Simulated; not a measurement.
System: SrSnO3 (I4/mcm, No. 140, 10 atoms in the cell; start mp-12867; another space group than a measured phase of this formula). Method: PBE (PAW).

Numerical settings: plane-wave cutoff 500 eV, 10×10×10 k mesh, Fermi–Dirac smearing 0.05 eV, scalar-relativistic PAW data made under PBE.

Cell (relaxed at this level):

```xyz
10
Lattice="-2.8671 2.8671 4.1682 2.8671 -2.8671 4.1682 2.8671 2.8671 -4.1682" Properties=species:S:1:pos:R:3 pbc="T T T"
Sr     0.0000     2.8671     2.0841
Sr     2.8671     0.0000     2.0841
Sn     0.0000     0.0000     0.0000
Sn     0.0000     0.0000     4.1682
O      1.7599    -1.1072     4.1682
O      1.1072     3.9742     0.0000
O      1.1072     1.7599     4.1682
O      1.7599     1.1072     0.0000
O      0.0000     0.0000     2.0841
O      0.0000     0.0000     6.2522
```

Task: Predict the band gap.

Result: 
- band gap = 1.59 eV (on the SCF k mesh)

Note: the relaxation could not lower the start's symmetry, so the cell can be a saddle point above a distorted one.

Spin–orbit coupling is not included.

It cost around 6 core-minutes (rough) of CPU time.

A start named mp-… is a Materials Project structure, which need not be a measured phase.
